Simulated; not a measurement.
The parent structure is CuI in the zinc blende structure (space group F-43m, No. 216; a = 5.939 Å).

One thing is altered: full substitution I → Cl; the structure is relaxed again.

Levels (PAW): PBEsol (420 eV, no spin-orbit coupling); r2SCAN (500 eV, without spin-orbit coupling).

The geometry is relaxed with PBEsol.

| Item | Result |
|---|---|
| PBEsol band gap | 0.55 eV |
| PBEsol gap character | direct at Γ |
| PBEsol hole mass | 0.34, 1.3, 1.3 mₑ (at Γ) |

With r2SCAN at the same geometry, the band gap grows by 0.501 eV (0.55 eV → 1.06 eV); the gap character is still direct at Γ; the hole mass (degenerate bands, along [100]) changes from 0.34, 1.3, 1.3 mₑ (at Γ) to 0.60, 1.4, 1.4 mₑ (at Γ).

Single points use the geometry relaxed with PBEsol. Masses are band curvatures over ±0.01 Å⁻¹ around the edge. Whether these cells are dynamically stable was not tested. No Hubbard U is applied. All final runs are without spin polarisation.
